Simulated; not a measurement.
**Pt on the 1x1 (100) surface of rock-salt TiC (cut with top plane C + Ti), one in a 2x2 cell, started at the site 'hollow C-C-Ti-Ti'**

Host crystal: rock-salt TiC, a metal or without a clear band gap (PBE).

The numbers are results of PBE (plane waves to 420 eV, PAW), not measurements.

Slab: 33 atoms, 6.6 Å thick at the start under the adsorbate (thin: gaps and levels are the slab's own); k 5x5x1, smearing 0.1 eV, dipole-corrected; 16 atoms held, the rest relaxed; held to the start's symmetry, so lower structures may exist; spin-polarised, no spin-orbit, no U, no dispersion correction. The starting moment vanished. At the end it is bonded to 2 C + 2 Ti. In PBE this state lies 0.45 eV over the lowest of the starts that converged ('bridge C-Ti (span 2.2 Å)').

```json
{
  "adsorption energy against an atom of fcc Pt": "1.51 eV",
  "work_function_of_the_top_face": "3.91 eV",
  "change_of_the_work_function": "-0.54 eV",
  "change_of_the_step_from_the_bottom_to_the_top_vacuum_level_against_the_clean_slab": "-0.53 eV",
  "energy_released_by_relaxation": "1.90 eV",
  "height of the binding atom over the mean of the host atoms within 0.3 Å of the top one": "1.769 Å",
  "magnetic_moment_of_the_cell": "0.00 μB",
  "nearest_host_atoms_of_the_binding_atom": "C at 2.21 Å, C at 2.21 Å, Ti at 2.49 Å",
  "largest_move_of_a_host_atom": "0.13 Å",
  "cost": "around 70 core-minutes (rough)"
}
```

A negative adsorption energy means that the adsorbate is more stable on the surface than in its reference.
